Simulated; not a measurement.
Gap of wurtzite MgSe, (11-20) cell, strained to InP (MgSe held in this type, which need not be the stable form; held in plane at the lattice of InP), on one geometry relaxed at PBE.

Levels used, each named beside its values: r2SCAN (plane waves to 500 eV, PAW); HSE06 (plane waves to 420 eV, PAW). Geometries and values that name no level are of the first. Scalar-relativistic, without spin–orbit coupling. Its k-point mesh 4×5×7, Fermi–Dirac width 0.01 eV. HSE06 ran on meshes of its own (3×3×5); its edges and gaps are taken over the mesh and over extra points off it, mostly where PBE has its edges.

```
level   gap (eV)
------  --------
r2SCAN       [?]
HSE06       3.55
```

**Question.** Complete the blanks.

**Answer.** 
- r2SCAN, gap (eV): 3.27
